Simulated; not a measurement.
An input (plane-wave PAW DFT at the PBEsol level (420 eV), scalar-relativistic without spin-orbit coupling, earlier PAW set):

Input:
```yaml
crystal:
  lattice:
    - [3.7823200946, 0, 0]
    - [0, 6.2079059804, 0]
    - [0, 0, 19.3674470496]
  atoms:
    - { symbol: Zn, position: [0.5, 0.0003251516, 0.3872477349] }
    - { symbol: S, position: [0.5, 0.3744748484, 0.3872477349] }
    - { symbol: Zn, position: [1, 0.5003251516, 0.4436238674] }
    - { symbol: S, position: [1, 0.8744748484, 0.4436238674] }
    - { symbol: Zn, position: [1, 0.0003251516, 0.5563761326] }
    - { symbol: S, position: [1, 0.3744748484, 0.5563761326] }
    - { symbol: Zn, position: [1.5, 0.5003251516, 0.6127522651] }
    - { symbol: S, position: [1.5, 0.8744748484, 0.6127522651] }
basis: { ecutwfc: 420, ecutrho_ratio: 4, xc_grid: 2, fft_grid_basis: typed }
kpoints: { mp_grid: { grid: [9, 6, 1] } }
hamiltonian:
  xc: pbesol
  dispersion: none
  pseudopotentials: { paw: { folder: ./paw }, kind: paw }
scf: { occupations: { method: fermi_dirac, width: 0.05 }, convergence: { dr2_threshold: 0.0000000008 } }
relax: { f_tol: 0.01, max_steps: 50 }
output: { forces: true, stress: true }
checkpoint: { write: state.ck, write_every: 1000 }
```

Which symmetry and how many k-points will the program report, and about how many plane waves at Γ?

Space group Pmc21 (ITA 26) with 4 operations, k-points 20 of 54, and 8909 plane waves at Γ.

No phonon test of stability was made. The cell was made from ZnS in the wurtzite structure (space group P6_3mc, No. 186) by this change: a free-standing slab of 2 layers (8 atoms, 4 a layer) is cut normal to the y axis, with 15 Å of vacuum and the in-plane cell held at bulk.
